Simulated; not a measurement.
Unnamed-code run on the (111) slab of HfO2 (cut from a parent of space group no. 225; 9 atoms in the cell): self-consistent single point.

Level of theory: PBE (plane waves, PAW; the unnamed code).

The change in words: vacuum of 3 angstrom (first run: 14 Å). Reference geometry:
```xyz
9
Lattice="3.5813 0.0000 0.0000 1.7907 3.1015 0.0000 0.0000 0.0000 21.3103" Properties=species:S:1:pos:R:3 pbc="T T T"
Hf     3.5813     2.0677     7.7310
Hf     0.0000     0.0000    10.6551
Hf     1.7907     1.0338    13.5793
O      1.7907     1.0338     7.0000
O      0.0000     0.0000     8.4620
O      3.5813     2.0677     9.9241
O      1.7907     1.0338    11.3862
O      0.0000     0.0000    12.8482
O      3.5813     2.0677    14.3103
```

Reference input (self-consistent single point, DFT, PBE, plane waves, default PAW files): basis.ecutwfc = 420 eV; kpoints.mp_grid.grid = 7 7 1; hamiltonian.xc = pbe; hamiltonian.pseudopotentials = {kind: paw} (the program's default PAW files); scf.occupations.method = fermi_dirac; scf.occupations.width = 0.02 eV. This run's input differs from it in these lines:

Unnamed-code input:
```diff
@@ -4,13 +4,13 @@
     - [1.790663, 3.101519, 0.000000]
-    - [0.000000, 0.000000, 21.310300]
+    - [0.000000, 0.000000, 10.310285]
   atoms:
-    - { symbol: Hf, position: [0.666667, 0.666667, 0.362782] }
-    - { symbol: Hf, position: [0.000000, 0.000000, 0.499997] }
-    - { symbol: Hf, position: [0.333333, 0.333333, 0.637218] }
-    - { symbol: O, position: [0.333333, 0.333333, 0.328480] }
-    - { symbol: O, position: [0.000000, 0.000000, 0.397085] }
-    - { symbol: O, position: [0.666667, 0.666667, 0.465695] }
-    - { symbol: O, position: [0.333333, 0.333333, 0.534305] }
-    - { symbol: O, position: [0.000000, 0.000000, 0.602910] }
-    - { symbol: O, position: [0.666667, 0.666667, 0.671520] }
+    - { symbol: Hf, position: [0.666667, 0.666667, 0.216384] }
+    - { symbol: Hf, position: [0.000000, 0.000000, 0.499994] }
+    - { symbol: Hf, position: [0.333333, 0.333333, 0.783616] }
+    - { symbol: O, position: [0.333333, 0.333333, 0.145486] }
+    - { symbol: O, position: [0.000000, 0.000000, 0.287285] }
+    - { symbol: O, position: [0.666667, 0.666667, 0.429095] }
+    - { symbol: O, position: [0.333333, 0.333333, 0.570905] }
+    - { symbol: O, position: [0.000000, 0.000000, 0.712704] }
+    - { symbol: O, position: [0.666667, 0.666667, 0.854514] }
 basis:
```

Output, abridged:

```
SCF iter   1: F=—  HF=-50583.144426 eV  |F-HF|=—  |Δ(HF+E_count)|=         —  Δρ=3.67e-3  dr2=1.49e-2  ethr=1.77e-3  ⟨swp⟩=5.6  Hψ=1744  notcnv=0
all-band conjugate gradients solve this SCF's bands
preconditioner: auto → Resta (q_TF=auto, 2.726 Å⁻¹)
SCF iter   2: F=—  HF=-50583.142902 eV  |F-HF|=—  |Δ(HF+E_count)|=   1.52e-3  Δρ=1.60e-3  dr2=1.79e-3  ethr=1.31e-5  ⟨swp⟩=2.0  Hψ=1068  notcnv=0  defer=34
   [... lines left out ...]
SCF iter   6: F=—  HF=-50583.144656 eV  |F-HF|=—  |Δ(HF+E_count)|=   3.79e-5  Δρ=4.66e-5  dr2=3.65e-6  ethr=1.73e-8  ⟨swp⟩=2.1  Hψ=851  notcnv=0  defer=34
SCF iter   7: F=—  HF=-50583.144669 eV  |F-HF|=—  |Δ(HF+E_count)|=   1.26e-5  Δρ=3.02e-5  dr2=1.14e-6  ethr=3.20e-9  ⟨swp⟩=2.6  Hψ=885  notcnv=0  defer=34
SCF iter   8: F=—  HF=-50583.144669 eV  |F-HF|=—  |Δ(HF+E_count)|=   5.06e-7  Δρ=1.12e-5  dr2=1.77e-7  ethr=1.00e-9  ⟨swp⟩=2.1  Hψ=959  notcnv=0  defer=34
SCF iter   9: F=-50583.144669 eV  HF=-50583.144669 eV  |F-HF|=1.78e-8  |Δ(HF+E_count)|=   2.45e-7  Δρ=6.67e-6  dr2=4.45e-8  ethr=8.77e-11  ⟨swp⟩=9.9  Hψ=2518  notcnv=0
SCF 1 converged in 9 iterations: F = -50583.144669 eV  dr2 = 4.45e-8
Free energy (F): -50583.144669 eV
Internal energy: -50583.144669 eV  (E = F + TS)
E sigma→0 (E₀):  -50583.144669 eV
Fermi energy:    14.693481 eV
--- Forces (eV/Å), atoms counted from 1 ---
  atom   1  Hf    -0.00000000     0.00000000     0.56714362
  atom   2  Hf     0.00000000    -0.00000000     0.00000000
  atom   3  Hf    -0.00000000    -0.00000000    -0.56714362
  atom   4  O      0.00000000     0.00000000    -0.81455262
  atom   5  O      0.00000000     0.00000000     0.32860486
  atom   6  O      0.00000000    -0.00000000    -0.43892234
  atom   7  O      0.00000000     0.00000000     0.43892234
  atom   8  O      0.00000000    -0.00000000    -0.32860486
  atom   9  O      0.00000000    -0.00000000     0.81455262
--- Stress (GPa, compression-positive) ---
       -5.797653       0.000000       0.000000
        0.000000      -5.797653      -0.000000
        0.000000      -0.000000      -0.674558
  P = ⅓ Tr σ = -4.0900 GPa (-40.900 kbar)
  The stress holds the Pulay correction. Without it, at fixed plane waves, as pw.x and ABINIT print it: P = -4.8452 GPa
```

The run converged in 9 iterations. Against the reference run the free energy drops by 14.1 meV/atom, the largest force goes from 0.786 to 0.815 eV/Å and the gap on the mesh goes from 4.257 to 4.210 eV.

The starting cell has typed, rounded lattice constants, without a prior relaxation at this level. The slab is cut from that crystal, and its faces are unrelaxed. Its lattice was rescaled by up to half a per cent. Spin-orbit coupling is off. Spin polarisation is off, though cut faces can carry moments; a gap of a slab can lie between surface states.
